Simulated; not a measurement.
By PBEsol, the system below comes out a metal.

```yaml
crystal:
  lattice:
    - [3.73539, 0.00000, 0.00000]
    - [0.00000, 3.73539, 0.00000]
    - [0.00000, 0.00000, 3.73539]
  atoms:
    - { symbol: Cu, position: [0.00000, 0.50000, 0.50000] }
    - { symbol: Cu, position: [0.50000, 0.00000, 0.50000] }
    - { symbol: Cu, position: [0.50000, 0.50000, 0.00000] }
    - { symbol: Au, position: [0.00000, 0.00000, 0.00000] }
```

Space group of this cell: Pm-3m, Cu3Au type. The cell is taken as given; by PBEsol its mean pressure is -2.9 GPa.

The current runs along the normal of the first two printed vectors, the (001) plane. All runs by the program, plane waves and PAW, without spin-orbit coupling; the base is PBEsol.

```json
[
 {"run": "base", "mean pressure (GPa)": "-2.9", "G/A, both spins (10¹⁵ S/m²)": "0.77"},
 {"run": "all lengths scaled by 0.98", "mean pressure (GPa)": "8.2", "G/A, both spins (10¹⁵ S/m²)": "0.76"},
 {"run": "all lengths scaled by 1.02", "mean pressure (GPa)": "-10.8", "G/A, both spins (10¹⁵ S/m²)": "0.77"},
 {"run": "lengths across the current scaled by 0.98, ions clamped", "mean pressure (GPa)": "4.1", "G/A, both spins (10¹⁵ S/m²)": "0.79"},
 {"run": "lengths across the current scaled by 1.02, ions clamped", "mean pressure (GPa)": "-8.4", "G/A, both spins (10¹⁵ S/m²)": "…"},
 {"run": "lengths along the current scaled by 0.97, ions clamped", "mean pressure (GPa)": "2.3", "G/A, both spins (10¹⁵ S/m²)": "…"},
 {"run": "lengths along the current scaled by 1.03, ions clamped", "mean pressure (GPa)": "-7.1", "G/A, both spins (10¹⁵ S/m²)": "…"}
]
```

Question: What belongs in the gaps?

Answer: 
- lengths across the current scaled by 1.02, ions clamped, G/A, both spins (10¹⁵ S/m²): 0.75
- lengths along the current scaled by 0.97, ions clamped, G/A, both spins (10¹⁵ S/m²): 0.73
- lengths along the current scaled by 1.03, ions clamped, G/A, both spins (10¹⁵ S/m²): 0.80
